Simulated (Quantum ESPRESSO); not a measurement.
**Short convergence ladders for VW3 (I4mm, 4 atoms in the cell)**

```xyz
4
Lattice="0.0000 3.1095 3.1095 3.1095 0.0000 3.1095 3.1095 3.1095 0.0000" Properties=species:S:1:pos:R:3 pbc="T T T"
V      0.0000     0.0000     0.0500
W      1.5547     1.5547     1.5547
W      4.6642     4.6642     4.6642
W      3.1095     3.1095     3.1095
```

Base method: LDA (PW92), PseudoDojo standard norm-conserving (LDA) pseudopotentials (plane waves; Quantum ESPRESSO 7.5).

Base settings: ecutwfc = 85 Ry; occupations = smearing; smearing = gaussian; degauss = 0.0073499 Ry; potentials = {V: V.upf, W: W.upf}; K_POINTS = automatic 3 3 3 0 0 0; conv_thr = 1e-10 Ry; mixing_beta = 0.7.

The count of work is k-points × plane waves × bands × iterations; it is no time. Core times come from one kind of shared machine, to one figure; runs under 30 s give none.

**The cutoff for other potential files**

Level: DFT, LDA (PZ), plane waves, GBRV 1.5 ultrasoft (LDA) pseudopotentials.

In this ladder: pseudopotentials = {V: v_lda_v1.4.uspp.F.UPF, W: w_lda_v1.2.uspp.F.UPF}. Moved along: ecutrho.

The second cell is the first with its lattice scaled by 0.98.

The mesh stays at the base's, so the ladder's end is converged at best in this setting alone.

Only quantities that move along the ladder and can be compared are tabulated.

```csv
ecutwfc,free energy less the last step's (meV/atom),energy of the compressed cell less the first (meV/atom),pressure (GPa),largest difference of a force vector from the last step's (eV/Å),count of work / last,core time / last (rough)
22 Ry,1186.81,13.98,-78.57,0.023,0.11,–
28 Ry,236.21,3.32,-14.58,0.006,0.15,–
35 Ry,125.62,8.32,-11.02,0.002,0.21,–
42 Ry,49.03,5.40,-10.45,0.000,0.27,0.5
50 Ry,11.66,5.73,-8.48,0.000,0.35,0.4
60 Ry,8.04,5.53,-7.99,0.000,0.50,0.7
75 Ry,3.08,5.45,-8.15,0.000,0.65,1.0
100 Ry,0.00,5.54,-7.98,0.000,1.0,1
```

Coarsest ecutwfc that holds the pressure within 1 GPa of the last step, with all finer ones: 50 Ry, at 0.35 of the last step's count of work and about 0.4 of the last step's time; the step before is off by 2.5 GPa.

Coarsest ecutwfc that holds the energy of the compressed cell less the first within 0.5 meV/atom of the last step, with all finer ones: 42 Ry, at 0.27 of the last step's count of work; the step before is off by 2.8 meV/atom.

Coarsest ecutwfc that holds the forces within 0.005 eV/Å of the last step, with all finer ones: 35 Ry, at 0.21 of the last step's count of work; the step before is off by 0.006 eV/Å.

At the lowest cutoff the pressure lies 70.6 GPa under the last step's, the usual sign of Pulay stress in an incomplete plane-wave basis.

**The cutoff for other potential files**

Level: DFT, LDA (PZ), plane waves, PSlibrary PAW (LDA) pseudopotentials.

In this ladder: pseudopotentials = {V: V.pz-spn-kjpaw_psl.1.0.0.UPF, W: W.pz-spn-kjpaw_psl.1.0.0.UPF}. Moved along: ecutrho.

The second cell is the first with its lattice scaled by 0.98.

The mesh stays at the base's, so the ladder's end is converged at best in this setting alone.

Only quantities that move along the ladder and can be compared are tabulated.

| ecutwfc | free energy less the last step's (meV/atom) | energy of the compressed cell less the first (meV/atom) | pressure (GPa) | largest difference of a force vector from the last step's (eV/Å) | count of work / last | core time / last (rough) |
|---|---|---|---|---|---|---|
| 25 Ry | 4313.24 | -73.26 | -201.11 | 0.076 | 0.12 | – |
| 30 Ry | 1190.33 | 18.65 | -73.04 | 0.022 | 0.15 | 0.2 |
| 38 Ry | 160.71 | 4.93 | -18.13 | 0.032 | 0.24 | 0.1 |
| 47 Ry | 45.23 | -2.02 | -10.32 | 0.000 | 0.30 | 0.4 |
| 55 Ry | 26.39 | -1.70 | -9.73 | 0.001 | 0.38 | 0.4 |
| 66 Ry | 11.38 | -1.72 | -9.51 | 0.001 | 0.50 | 0.5 |
| 82 Ry | 3.27 | -1.76 | -9.21 | 0.000 | 0.69 | 0.5 |
| 110 Ry | 0.00 | -1.84 | -9.14 | 0.000 | 1.0 | 1 |

Coarsest ecutwfc that holds the pressure within 1 GPa of the last step, with all finer ones: 55 Ry, at 0.38 of the last step's count of work and about 0.4 of the last step's time; the step before is off by 1.2 GPa.

Coarsest ecutwfc that holds the free energy within 5 meV/atom: not settled: the last two steps still differ by 3.3 meV/atom, over half the tolerance, so the ladder does not show it.

Coarsest ecutwfc that holds the forces within 0.005 eV/Å of the last step, with all finer ones: 47 Ry, at 0.30 of the last step's count of work and about 0.4 of the last step's time; the step before is off by 0.032 eV/Å.

At the lowest cutoff the pressure lies 192 GPa under the last step's, the usual sign of Pulay stress in an incomplete plane-wave basis.

**The relaxed cell against the cutoff**

On VW₃ (Fm-3m, 4 atoms in the cell): atoms on their sites.

In this ladder: calculation = vc-relax; tprnfor = default; tstress = default.

The mesh stays at the base's, so the ladder's end is converged at best in this setting alone.

Only quantities that move along the ladder and can be compared are tabulated.

```csv
ecutwfc,relaxed volume (Å³/atom),relaxation steps,core time / last (rough)
42 Ry,13.010,3,–
51 Ry,13.905,3,0.3
59 Ry,14.347,3,0.3
72 Ry,14.541,3,0.7
85 Ry,14.556,3,0.6
102 Ry,14.554,3,0.6
128 Ry,14.552,3,1
170 Ry,14.553,3,1
```

Coarsest ecutwfc that holds the relaxed volume within 0.073 Å³/atom of the last step, with all finer ones: 72 Ry; the step before is off by 0.21 Å³/atom.

At the lowest cutoff the cell relaxes to a volume 11 % smaller than at the highest.

On the base run: the starting cell comes from a database of computed structures (which also holds hypothetical and non-ambient phases and stackings), without a prior relaxation at this level. Its lattice was rescaled by up to half a per cent. One atom was moved a little off its site on purpose. Spin polarisation is off. Without a gap this mesh is coarse (it stands for a supercell whose shortest vector is 13 Å).
